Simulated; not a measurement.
Start from BaO in the rock salt structure (space group Fm-3m, No. 225; a = 5.574 Å).

The change: cell and atoms relaxed at a pressure of 3 GPa.

Levels (PAW): PBE (420 eV, no spin-orbit coupling); r2SCAN (500 eV, no spin-orbit coupling); HSE06 (420 eV, no spin-orbit coupling); PBE+SOC (420 eV, spin-orbit coupling included).

One geometry, relaxed with PBE, under each level:

| level | band gap | lowest conduction level above the VBM at special points | electron mass | hole mass | pressure |
|---|---|---|---|---|---|
| PBE | 1.97 eV | X 1.97 eV; U 3.37 eV; K 3.37 eV; Γ 3.69 eV | 1.2 mₑ along k, 0.39 mₑ across (at X) | – | 3.00 GPa |
| r2SCAN | … | … | 1.2 mₑ along k, 0.39 mₑ across (at X) | – | … |
| HSE06 | 3.24 eV | X 3.24 eV; U 4.71 eV; K 4.71 eV; Γ 5.03 eV | – | – | – |
| PBE+SOC | 1.93 eV | X 1.93 eV; U 3.33 eV; K 3.33 eV; Γ 3.65 eV | 1.2 mₑ along k, 0.39 mₑ across (at X) | 0.43 mₑ along k, 2.4 mₑ across (at X) | 2.98 GPa |

Give the withheld r2SCAN results.


- r2SCAN, band gap: 2.30 eV
- r2SCAN, lowest conduction level above the VBM at special points: X 2.30 eV; U 3.73 eV; K 3.73 eV; Γ 4.29 eV
- r2SCAN, pressure: 1.89 GPa

Single points use the geometry relaxed with PBE. Their cutoffs differ, which shifts pressures a little. HSE06 was sampled on its mesh, a few special points and the semilocal edge points, so its gap is an upper bound. The spin-orbit shifts are approximate. Load acts through the strain it causes; cell and atoms are relaxed under it. Effective masses come from finite differences of ±0.01 Å⁻¹. Along k means along the line from Γ to the band edge. Stability against distortions was not tested.
